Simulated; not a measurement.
The parent structure is Zr2BS (space group P6_3/mmc, No. 194; a = 3.481 Å, c = 12.185 Å; the MAX-phase boride also written Zr2SB, a known compound; cell relaxed here). Axes: x lies along a and z along c of the hexagonal cell.

Computed with PBEsol (PAW; 420 eV plane waves; without spin-orbit coupling).

Perturbation: every lattice vector is stretched by 1.95 %, atoms relaxed at fixed cell.

Task: Predict the stress tensor and what it implies for the stiffness.

Result: Stress of the strained cell less that of the base (GPa, compression positive):
```
   -7.7     0.0     0.0
    0.0    -7.7     0.0
    0.0     0.0    -8.2
```

Then B = −ΔP/(ΔV/V₀) with ΔV/V₀ = 0.0596 gives secant stiffness values (nonlinear terms included at this strain): B (at held cell shape, above the free-shape value) ≈ 132 GPa.

As a check, the harmonic strain energy −½ V₀ Δσ:ε is 23 meV/atom; the computed energy rise is 25 meV/atom.

Whether these cells are dynamically stable was not tested. The final runs are not spin-polarised.
